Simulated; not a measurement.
Base system: Ti3SiC2 (space group P6_3/mmc, No. 194; a = 3.073 Å, c = 17.723 Å). Axes: x lies along a and z along c of the hexagonal cell.

(Cell as relaxed with PBE.)

Levels (PAW): PBE (420 eV, scalar-relativistic without spin-orbit coupling); r2SCAN (500 eV, no spin-orbit coupling).

Each level relaxes its own structure.

| base | PBE | r2SCAN |
|---|---|---|
| volume per atom | 12.08 Å³ | 12.00 Å³ |
| lattice parameter a | 3.073 Å | 3.067 Å |
| band gap | zero | zero |

Modification: strain tensor (xx, yy, zz, yz, xz, xy) = (−0.56, −2.02, −0.30, −0.53, +0.58, −0.40) %, atoms relaxed at fixed cell.

```json
[
 {"quantity": "band gap", "PBE": "zero", "r2SCAN": "zero"},
 {"quantity": "pressure (mean of the normal stresses, compression positive)", "PBE": "5.8 GPa", "r2SCAN": "6.0 GPa"},
 {"quantity": "shortest interatomic distance", "PBE": "2.062 Å", "r2SCAN": "2.058 Å"}
]
```

PBE's pressure lies 0.27 GPa below r2SCAN's; PBE's shortest interatomic distance lies 0.004 Å above r2SCAN's (0.2 %); the two agree on the band gap. Neither level is exact; r2SCAN is the comparison here, not a measurement.

No phonon test of stability was made. All final runs are without spin polarisation.
